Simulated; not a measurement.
Ag on the 1x1 (100) surface of rock-salt TiC (cut with top plane C + Ti), one in a 2x2 cell, energies for each (37.6 Å²). Energies are against an atom of fcc Ag, without zero-point or thermal terms; each row is named by its start.

Host crystal: rock-salt TiC, a metal or without a clear band gap (PBE).

The numbers are results of PBE (plane waves to 420 eV, PAW), not measurements.

Set-up: 33 atoms, 6.6 Å thick at the start under the adsorbate (thin: gaps and levels are the slab's own); mesh 5x5x1; 0.1 eV smearing; dipole correction on; 16 atoms held, the rest relaxed; each run with such symmetry as its start has; no spin, no spin-orbit, no U, no dispersion correction.

A negative adsorption energy means that the adsorbate is more stable on the surface than in its reference. Starts that drift may end in the same place. Heights count from the host atoms within 0.3 Å of the top one.

```tsv
starting site	E_ads (eV)	height (Å)	nearest host atom (Å)	bonded to	Δ work function (eV)	lateral drift (Å)
top C	1.16	2.20	C 2.12	C + 4 Ti	-1.20	0.0
top Ti	1.91	2.59	Ti 2.67	Ti	-0.57	0.0
hollow C-C-Ti-Ti	1.37	2.13	C 2.53	2 C + 2 Ti	-1.14	0.0
bridge C-Ti (span 2.2 Å)	1.16	2.20	C 2.12	C + 4 Ti	-1.21	1.1
```
